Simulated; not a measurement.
Base system: PtS2 in the CdI2 type structure (space group P-3m1, No. 164; a = 3.560 Å, c = 4.382 Å; layered; relaxed with 0.1 eV smearing).

Method: plane-wave PAW DFT at the PBEsol-D3(BJ) level (unnamed code 420 eV), without spin-orbit coupling. This level pulls the layers much closer together than in real PtS2 (c is far too short) and makes the base metallic, so the responses below are those of this collapsed structure.

Perturbation: the cell is scaled by 1.0250 in all directions, atoms relaxed at fixed cell.

Q: Estimate the effect on the energy relative to the base.

A: The energy grows by 27 meV/atom.

Q: Predict the new largest internal atomic displacement.

A: The largest internal atomic displacement amounts to 0.065 Å.

The cells carry an imposed strain or load. Whether these cells are dynamically stable was not tested. All final runs are without spin polarisation.
